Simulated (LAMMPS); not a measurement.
One heat-flux run with several potentials: bulk Si (diamond structure), in a Müller-Plathe heat-flux run near 300 K, 52 Å from hot to cold slab.

The levels:
- Si.sw: classical MD, pair style sw, file Si.sw (LAMMPS); Stillinger and Weber,  Phys Rev B, 31, 5262, (1985)
- SiCGe.tersoff-Si(D)-Ge: classical MD, pair style tersoff, file SiCGe.tersoff (SiCGe.tersoff-Si(D)-Ge) (LAMMPS); Tersoff, Phys Rev B, 39, 5566 (1989)
- SiC_Erhart-Albe.tersoff: classical MD, pair style tersoff, file SiC_Erhart-Albe.tersoff (LAMMPS); Erhart and Albe, Phys Rev B, 71, 035211 (2005)

```json
[
 {"potential": "Si.sw", "conductivity": "4.9 ± 0.4 W/(m K)"},
 {"potential": "SiCGe.tersoff-Si(D)-Ge", "conductivity": "3.7 ± 0.4 W/(m K)"},
 {"potential": "SiC_Erhart-Albe.tersoff", "conductivity": "6.3 ± 0.5 W/(m K)"}
]
```

Caution: lattice part alone, classical nuclei. Many phonon paths in silicon are far longer than the 52 Å between the slabs, so these values belong to this short cell and lie far below the conductivity of bulk silicon.

Errors shown are sampling errors alone.
